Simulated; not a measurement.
# A computed series for ZrC: response to strain

Start from ZrC in the rock salt structure (space group Fm-3m, No. 225; relaxed with 0.1 eV smearing).

```xyz
2
Lattice="0.0000 2.3544 2.3544 2.3544 0.0000 2.3544 2.3544 2.3544 0.0000" Properties=species:S:1:pos:R:3 pbc="T T T"
Zr     0.0000     0.0000     0.0000
C      2.3544     2.3544     2.3544
```

Cartesian axes are those of the cell as printed.

Strains are applied to the cell and any free atomic positions relax; under biaxial strain the out-of-plane vector relaxes too.

The values are results of DFT with PBE, PAW potentials and a 420 eV plane-wave cutoff, no spin-orbit coupling, not measurements.

Notes on the quantities. pressure: mean of the normal stresses, compression positive; energy relative to the base: free energy F.

```tsv
change	pressure	volume per atom	energy relative to the base
base	0.0 GPa	13.05 Å³	0 meV/atom
biaxial strain −2.50 %, plane normal [001], relaxed out of plane	10.0 GPa	12.55 Å³	+29 meV/atom
biaxial strain −2.00 %, plane normal [001], relaxed out of plane	7.8 GPa	12.65 Å³	+18 meV/atom
biaxial strain −1.50 %, plane normal [001], relaxed out of plane	5.6 GPa	12.75 Å³	…
biaxial strain −1.00 %, plane normal [001], relaxed out of plane	3.7 GPa	12.85 Å³	+4.4 meV/atom
biaxial strain −0.50 %, plane normal [001], relaxed out of plane	1.8 GPa	12.95 Å³	+1.1 meV/atom
biaxial strain +0.50 %, plane normal [001], relaxed out of plane	-1.7 GPa	13.15 Å³	+1.0 meV/atom
biaxial strain +2.00 %, plane normal [001], relaxed out of plane	-6.1 GPa	13.46 Å³	+16 meV/atom
biaxial strain +2.50 %, plane normal [001], relaxed out of plane	-7.4 GPa	13.56 Å³	…
biaxial strain +3.00 %, plane normal [001], relaxed out of plane	-8.7 GPa	13.67 Å³	+34 meV/atom
```

**Question.** Complete the table.

**Answer.** 
- biaxial strain −1.50 %, plane normal [001], relaxed out of plane, energy relative to the base: +10 meV/atom
- biaxial strain +2.50 %, plane normal [001], relaxed out of plane, energy relative to the base: +24 meV/atom

No phonon test of stability was made. The final runs are not spin-polarised.
